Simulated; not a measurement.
Consider a (110) superlattice of 9 layers of AlN and 3 of GaN (both in the zinc blende type), in-plane lattice that of GaN; the cell holds Al9N12Ga3 (AlN and GaN held in this type, which need not be the stable form).

Level of theory: PBE (plane waves to 420 eV, PAW). No spin–orbit coupling; PBE gaps are too small against experiment. Its k-point mesh 7×5×2, Fermi–Dirac width 0.01 eV.

Q: Predict its period and gap.

A: The period is 18.64 Å and the in-plane lattice vector comes out as 3.216 Å. The strain of bulk AlN held on this lattice, in plane and along the normal comes out as +3.30 %, then -1.30 % and the PBE gap of the superlattice over the mesh and listed points off it is 2.51 eV.
